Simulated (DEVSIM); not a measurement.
Structure: Ni/ZrO2/SiO2/p-Si capacitor, at 300 K.

```tsv
layer (left to right)	material	thickness (nm)	Na (cm⁻³)
1	ZrO2	6.80	-
2	SiO2	1.10	-
3	Si	860	4.5e17
```

Metal gate on the left, work function 5.1 eV. Fixed charge at the semiconductor interface 0 cm⁻² (in units of +e); interface traps 2.7e11 cm⁻² eV⁻¹, uniform in energy, neutral level at 0.5 of the gap above the valence band.

This is a model device: material constants are rounded textbook-type values typed into the input, and sizes, dopings and lifetimes were drawn at random. Values at 300 K; Nc and Nv go as T^1.5, mobilities as T to minus their exponent, the gap by Varshni's rule with the affinity fixed.

```csv
parameter,ZrO2,SiO2,Si
gap (eV),5.7,9,1.124
affinity (eV),2.6,0.9,4.05
permittivity,25,3.9,11.7
Nc (cm⁻³),-,-,2.86e19
Nv (cm⁻³),-,-,3.1e19
Varshni α (eV/K),-,-,0.000473
Varshni β (K),-,-,636
```

Simulated with DEVSIM: 1D Poisson equation in equilibrium, Boltzmann statistics, complete ionisation; no quantum confinement or tunnelling. Metal contacts follow the ideal Schottky-Mott rule: no Fermi-level pinning, no interface dipoles.

The temperature was swept, all else fixed.

```csv
temperature (K),threshold voltage (band bending 2φF) (V),minimum of the low-frequency capacitance (μF/cm²),flat-band voltage (V)
250,1.21,0.220,-0.01
300,1.19,0.232,0.02
350,1.15,0.238,0.06
400,…,…,0.10
450,1.08,0.264,0.15
500,1.04,0.281,0.19
```

**Question.** Complete the blanks.

**Answer.** 
- 400, threshold voltage (band bending 2φF) (V): 1.12
- 400, minimum of the low-frequency capacitance (μF/cm²): 0.252
